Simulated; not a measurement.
**Thickness series in TiTe2**

Take TiTe₂ in the CdI2 type structure (space group P-3m1, No. 164; a = 3.697 Å, c = 6.384 Å; layered, stacked along the Cartesian z axis) as the base.

Free-standing slabs (3 atom(s) a layer) normal to the stacking axis with 15 Å of vacuum; in-plane cell relaxed.

All numbers come from PBE-D3(BJ) (PAW; 420 eV plane waves; spin-orbit coupling left out).

Candidates:
(a) 1 layer
(b) 2 layers
(c) 3 layers

**Question.** About how thick is each relaxed slab, measured between its outermost nuclei?

**Answer.** (a) 1 layer (3.53 Å), (b) 2 layers (9.99 Å), (c) 3 layers (16.42 Å)

Stability against distortions was not tested. The final runs are not spin-polarised.
